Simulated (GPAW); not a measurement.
A working GPAW input for a (001) slab of HgPd (cut from a parent of space group no. 123; 4 atoms in the cell) (DFT PBE, plane waves, GPAW PAW datasets PBE (gpaw-data 1.0.1)):

```python
from ase import Atoms
from ase.units import GPa
from gpaw import GPAW

atoms = Atoms(['Hg', 'Hg', 'Pd', 'Pd'],
              cell=[[3.093841, 0.000000, 0.000000],
                    [0.000000, 3.093841, 0.000000],
                    [0.000000, 0.000000, 21.662100]],
              positions=[[0.000000, 0.000000, 9.887406],
                         [0.000000, 0.000000, 13.662092],
                         [1.546920, 1.546920, 8.000008],
                         [1.546920, 1.546920, 11.774694]],
              pbc=True)

calc = GPAW(mode={'name': 'pw', 'ecut': 550},
            xc='PBE',
            kpts=(7, 7, 1),
            occupations={'name': 'fermi-dirac', 'width': 0.05},
            nbands=-10,
            convergence={'density': 1e-05},
            symmetry={'symmorphic': False, 'tolerance': 0.0005},
            maxiter=100)

atoms.calc = calc

energy = atoms.get_potential_energy()
print('Energy (eV):', round(energy, 6))
forces = atoms.get_forces()
print('Forces (eV/Ang):')
print(forces.round(5))
stress = atoms.get_stress()
print('Stress (GPa, Voigt):', (stress / GPa).round(4))
```

The run converged in 29 iterations: free energy E − TS (from the program's reference atoms) -9.0344 eV; Fermi level (on the code's own zero) 0.24 eV; pressure averaged over the cell with its vacuum -1.03 GPa; largest force (vector length) 0.648 eV/Å. Each of these slips is then made, one at a time:

(1)
```diff
-                    [0.000000, 0.000000, 21.662100]],
-              positions=[[0.000000, 0.000000, 9.887406],
-                         [0.000000, 0.000000, 13.662092],
-                         [1.546920, 1.546920, 8.000008],
-                         [1.546920, 1.546920, 11.774694]],
+                    [0.000000, 0.000000, 9.162083]],
+              positions=[[0.000000, 0.000000, 3.637393],
+                         [0.000000, 0.000000, 7.412079],
+                         [1.546920, 1.546920, 1.750004],
+                         [1.546920, 1.546920, 5.524690]],
```

(2)
```diff
-            nbands=-10,
+            nbands=32,
```

How does each altered input end?


(1) Too little vacuum between periodic images. The run converged in 28 iterations without an error; against the sound input the free energy falls by 93.6 meV/atom and the largest force goes from 0.648 to 0.568 eV/Å.

(2) Too few bands. The program stopped before any SCF iteration, with the message: ValueError: Too few bands! Electrons: 68.000000, bands: 32.

The starting cell comes from a database of computed structures (which also holds hypothetical and non-ambient phases and stackings), without a prior relaxation at this level. The slab is cut from that crystal, and its faces are unrelaxed. Its lattice was rescaled in the plane by a random factor within 2.5 % of one. Spin-orbit coupling is off. Spin polarisation is off. The two faces of this cut differ, and no dipole correction was used.

Left out of this page: 5 runs of the series outside the window shown, repeating another row's setting, or not comparable.
